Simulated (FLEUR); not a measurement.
A self-consistent single point of CuCl (F-43m, 2 atoms in the cell) with FLEUR.

Method of the run: PBEsol, all-electron FLAPW (FLEUR), scalar-relativistic valence in FLEUR.

```xyz
2
Lattice="0.0000 2.7050 2.7050 2.7050 0.0000 2.7050 2.7050 2.7050 0.0000" Properties=species:S:1:pos:R:3 pbc="T T T"
Cu     0.0000     0.0000     0.0000
Cl     1.3525     1.3525     1.3525
```

Reference input (self-consistent single point, DFT, PBE, all-electron FLAPW (FLEUR), scalar-relativistic valence): Kmax = 4 1/bohr; GmaxXC = 16 1/bohr; xcFunctional = pbe; jspins = 1; l_soc = F; mode = hist; fermiSmearingEnergy = 0.00183747 Htr; mesh (inpgen div1-3) = 9 9 9; inpgen gamma flag = false; Gmax = 16 1/bohr; numbands = 0; maxIterBroyd = 15. This run's input differs from it in these lines:

```diff
@@ -14,2 +14,3 @@
 &comp jspins=1 /
+&exco xctyp='PBEs' /
 &kpt div1=9 div2=9 div3=9 /
@@ -26,3 +27,3 @@
       <coreElectrons ctail="T" frcor="F" kcrel="0" coretail_lmax="0"/>
-      <xcFunctional name="pbe" relativisticCorrections="F"/>
+      <xcFunctional name="PBEs" relativisticCorrections="F"/>
       <magnetism jspins="1"/>
```

The program printed (abridged):

```
 Iteration:     1   Distance:      10.42550943 me/bohr^3
 Iteration:     2   Distance:       8.00731122 me/bohr^3
 Iteration:     3   Distance:       5.02161181 me/bohr^3
 Iteration:     4   Distance:       4.60560766 me/bohr^3
 Iteration:     5   Distance:       1.76900949 me/bohr^3
   [... 6 lines left out ...]
 Iteration:    12   Distance:       0.00078207 me/bohr^3
 Iteration:    13   Distance:       0.00074703 me/bohr^3
 Iteration:    14   Distance:       0.00003400 me/bohr^3
 Iteration:    15   Distance:       0.00000497 me/bohr^3
 Run finished successfully
 Stop message:
   Structural relaxation: Done

[file out, last iteration]
             iter=     16
[...]
          total density-effective poten   -3.3530653934E+03
          total charge density-energy d   -9.3790865315E+01
 Updated energy parameters for spin:           1
[...]
 fermi energy and band-weighting factors:

[...]
FERMIE:
          first approx. to ef    (T=0)  :   0.160659 htr   (energy of the highest occ. eigenvalue)
          number of occ. states  (T=0)  :        495
          first approx. to seigv (T=0)  :   0.047079 htr
          sum of weights of occ. states :   9.000000
          sum of semicore charge        :   0.000000 e
FERHIS:  Fermi-Energy by histogram:
          bandgap                     :   0.015680 htr
   [... lines left out ...]
          charge neutrality (T=0)     :   0.000000    (zero if the highest occ. eigenvalue is "entirely" occupied)
     EF_NEWTON:  Adjust Fermi-Energy by Newton-Method.
 Direct bandgap for spin            1 :    1.5679608541182055E-002  Htr
 ---->    free energy=                     -2114.5401362605 htr
   [... lines left out ...]
      extrapolation for T->0
 ---->    total electron energy=           -2114.5401349566 htr
 ***** TOTAL FORCES ON ATOMS *****
 TOTAL FORCE FOR ATOM TYPE=  1  X=  0.000   Y=  0.000   Z=  0.000
                       FX_TOT= 0.000000 FY_TOT= 0.000000 FZ_TOT= 0.000000
 TOTAL FORCE FOR ATOM TYPE=  2  X=  2.556   Y=  2.556   Z=  2.556
                       FX_TOT= 0.000000 FY_TOT= 0.000000 FZ_TOT= 0.000000
 Structural relaxation: Done
```

The run converged in 15 iterations. FLEUR gives forces in its relaxation mode, with a further iteration, so its stop message speaks of a relaxation. Against the reference run the gap on the mesh goes from 0.539 to 0.427 eV.

The starting cell has typed, rounded lattice constants, without a prior relaxation at this level. Values depend on the basis (sphere radii, cutoffs, local orbitals), which need not be converged.

Cost on one core of a shared machine: roughly 60 s.
